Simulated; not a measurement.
The starting structures come from a database of crystals and need not be the phases stable at ambient conditions.

 Where the default PAW files enter, the runs use the earlier of the program's two default sets.

# Evanescent states of Li2CaTa2O7 (I4/mmm, not sure to be the ambient phase, 12 atoms a cell, 12.1 Å³ an atom, -6 GPa at this level) along the normal of (101)

The numbers are results of r2SCAN (plane waves, PAW), not measurements.

The gap is the functional's own, uncorrected, and κ follows it; spin-orbit coupling is left out.

Energies count from the valence-band top; κ is the least over a 8×4 mesh across the current.

```
E (eV)  κ (1/Å)  where
------  -------  -----
0.07      0.150  off Γ
0.21      0.231  off Γ
0.35      0.243  off Γ
0.49      0.255  off Γ
0.63          …  off Γ
0.77          …  off Γ
0.91          …  off Γ
1.05          …  off Γ
1.19          …      Γ
1.33          …      Γ
1.47          …      Γ
1.61          …      Γ
1.75          …      Γ
1.89          …      Γ
2.03          …      Γ
2.17      0.188      Γ
2.31      0.160      Γ
2.45      0.124      Γ
2.59      0.066      Γ
```

Task: Complete the blanks.

Result: 
- 0.63, κ (1/Å): 0.265
- 0.77, κ (1/Å): 0.274
- 0.91, κ (1/Å): 0.282
- 1.05, κ (1/Å): 0.289
- 1.19, κ (1/Å): 0.287
- 1.33, κ (1/Å): 0.279
- 1.47, κ (1/Å): 0.269
- 1.61, κ (1/Å): 0.258
- 1.75, κ (1/Å): 0.244
- 1.89, κ (1/Å): 0.229
- 2.03, κ (1/Å): 0.210
